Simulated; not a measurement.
**A self-consistent single point of CsBr (P4mm, 2 atoms in the cell) with the unnamed code**

Level of theory: PBE (plane waves, PAW; the unnamed code).

This input was run:

Unnamed-code input:
```yaml
# CsBr
crystal:
  lattice:
    - [4.26855000, 0.00000000, 0.00000000]
    - [0.00000000, 4.26855000, 0.00000000]
    - [0.00000000, 0.00000000, 4.26855000]
  atoms:
    - { symbol: Cs, position_ang: [0.00000000, 0.00000000, 0.05000179] }
    - { symbol: Br, position_ang: [2.13427500, 2.13427500, 2.13427500] }
basis:
  ecutwfc: 420.0
kpoints:
  mp_grid:
    grid: [6, 6, 6]
hamiltonian:
  xc: pbe
  pseudopotentials:
    kind: paw
scf:
  occupations:
    method: fermi_dirac
    width: 0.02
output:
  forces: true
  eigenvalues: true
  stress: true
```

Output, abridged:

```
WARN dft: RAYON_NUM_THREADS=1 ignored (pool sized by the plan → 1); use --threads N
Pseudopotentials: kind: paw
Pseudopotential: Cs, paw, valence charge 9
Pseudopotential: Br, paw, valence charge 7
Crystal: 2 atoms, lattice volume = 77.775 Å³
Basis set: ecut = 420 eV, 1503 PW (Γ), exchange–correlation on 60×60×60 points (8 copies of the dense FFT grid, shifted against one another)
Bands: 12, of which v1, the nominal top of the filled ones, is band 8 counted from 1 (7 counted from 0)
Symmetry: 8 space group operations
Space group: P4mm (ITA 99), of the structure as read, at distance tolerance 4.3e-5 Å
k-points: 40 of 216 (time reversal used)
Initial density: superposition of atomic densities (neutral atoms: chi_scale 0, normalization atom), corrected by the library's trained network
Initial wavefunctions: pseudopotential atomic-orbital guess
Eigensolver: davidson
Functional: x = pbe(κ = 0.804, μ = 0.2195149727645171), c = pbe(β = 0.06672455060314922)
SCF iter   1: F=—  HF=-8457.456205 eV  |F-HF|=—  |Δ(HF+E_count)|=         —  Δρ=3.15e-4  dr2=7.36e-5  ethr=1.77e-3  ⟨swp⟩=8.2  Hψ=3488  notcnv=0
all-band conjugate gradients solve this SCF's bands
preconditioner: auto → Resta (q_TF=auto, 2.096 Å⁻¹)
SCF iter   2: F=—  HF=-8457.456639 eV  |F-HF|=—  |Δ(HF+E_count)|=   4.34e-4  Δρ=2.23e-4  dr2=5.37e-5  ethr=4.60e-7  ⟨swp⟩=3.1  Hψ=1457  notcnv=0
SCF iter   3: F=—  HF=-8457.456754 eV  |F-HF|=—  |Δ(HF+E_count)|=   1.15e-4  Δρ=9.44e-5  dr2=6.41e-6  ethr=3.35e-7  ⟨swp⟩=2.0  Hψ=790  notcnv=0
SCF iter   4: F=—  HF=-8457.456764 eV  |F-HF|=—  |Δ(HF+E_count)|=   9.99e-6  Δρ=5.23e-5  dr2=2.98e-6  ethr=4.01e-8  ⟨swp⟩=2.0  Hψ=715  notcnv=0
iter 5 did not close the SCF: its close was put off for the readings that it lacked (scf_convergence_deferred on its scf_iter line)
SCF iter   5: F=-8457.456763 eV  HF=-8457.456763 eV  |F-HF|=8.70e-9  |Δ(HF+E_count)|=   6.50e-7  Δρ=4.57e-6  dr2=2.58e-8  ethr=1.86e-8  ⟨swp⟩=2.0  Hψ=724  notcnv=0
SCF iter   6: F=-8457.456763 eV  HF=-8457.456763 eV  |F-HF|=6.04e-10  |Δ(HF+E_count)|=   4.22e-9  Δρ=8.13e-7  dr2=1.03e-9  ethr=1.62e-10  ⟨swp⟩=3.0  Hψ=1937  notcnv=0
SCF 1 converged in 6 iterations: F = -8457.456763 eV  dr2 = 1.03e-9
SCF converged after 6 iterations
Free energy (F): -8457.456763 eV
Harris-Foulkes:  -8457.456763 eV  (|F-HF|=6.04e-10)
Internal energy: -8457.456763 eV  (E = F + TS)
E sigma→0 (E₀):  -8457.456763 eV
Fermi energy:    5.509798 eV
--- Per-component energies (eV) ---
  E_band       = -55.220428
  E_kinetic    = 277.202275
  E_local      = -409.361231  (includes V_loc(G=0)·N_el)
  E_nonlocal   = 100.372587
  E_hartree    = 120.323499
  E_xc         = -440.180100
  E_vxc        = -231.805619  (∫ρ·V_xc dr)
  E_paw        = -7313.300444  (= ΣΔE_a)
  E_vpaw       = -32.275055  (= ΣTr[D̂ρ^β])
  E_aug_tail   = -0.000001  (compensation charges beyond the density's cutoff)
  E_ewald      = -792.513348
  E_smearing   = -0.000000  (= −TS)
  E_closure    = 0.000000  (closes the sum)
  Σ components = -8457.456763   (vs F -8457.456763, Δ=0.00e0)
--- Forces (eV/Å), atoms counted from 1 ---
  atom   1  Cs     0.00000000     0.00000000    -0.04716679
  atom   2  Br     0.00000000     0.00000000     0.04715681
  max |Σ_I F_I| component: 9.98e-6 eV/Å
--- Stress (GPa, compression-positive) ---
        1.285705       0.000000       0.000000
        0.000000       1.285705       0.000000
        0.000000       0.000000       1.278916
  P = ⅓ Tr σ = 1.2834 GPa (12.834 kbar)
  The stress holds the Pulay correction. Without it, at fixed plane waves, as pw.x and ABINIT print it: P = 1.2791 GPa
--- Band table (eV; the first three rows and the last of 40) ---
  k-point 0: bands = ["-16.5368", "-9.1800", "-3.1292", "-3.1292", "-3.1286", "3.2021", "3.2038", "3.2038", "7.7789", "8.1129", "8.1189", "12.3810"]
  k-point 1: bands = ["-16.5227", "-9.1844", "-3.2367", "-3.1018", "-3.1018", "2.7845", "3.1510", "3.1510", "8.2904", "8.4403", "8.7338", "12.2168"]
  k-point 2: bands = ["-16.4942", "-9.1951", "-3.4316", "-3.0456", "-3.0456", "2.1292", "3.0418", "3.0418", "8.7647", "9.7868", "10.1492", "12.0994"]
  k-point 39: bands = ["-16.3856", "-8.9953", "-3.5465", "-3.5465", "-3.5462", "1.9971", "1.9980", "1.9980", "11.5838", "11.5838", "11.6015", "12.4270"]
```

The run converged in 6 iterations.

The starting cell has typed, rounded lattice constants, without a prior relaxation at this level. Its lattice was rescaled by up to half a per cent. One atom was moved a little off its site on purpose. The unnamed code's pressure includes its estimate of the finite-basis (Pulay) stress.
